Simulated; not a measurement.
# Zr2Si (I4/mcm, No. 140; start mp-1278): properties by level of theory

```json
[
 {"level (code)": "PBEsol", "lattice constant a (Å)": "6.552", "c axis length (Å)": "5.269"},
 {"level (code)": "PBE-D3(BJ)", "lattice constant a (Å)": "6.544", "c axis length (Å)": "5.254"},
 {"level (code)": "PBE-D4", "lattice constant a (Å)": "6.583", "c axis length (Å)": "…"}
]
```

### Question
Some entries are withheld; supply them.

### Answer

- PBE-D4, c axis length (Å): 5.285

Caveats: the relaxation could not lower the start's symmetry, so the cell can be a saddle point above a distorted one (PBEsol, PBE-D3(BJ), PBE-D4). The program's density-functional and Hartree–Fock values are scalar-relativistic unless marked +SOC, with PAW data made under PBE.

A start named mp-… is a Materials Project structure, which can be a computed phase never made.
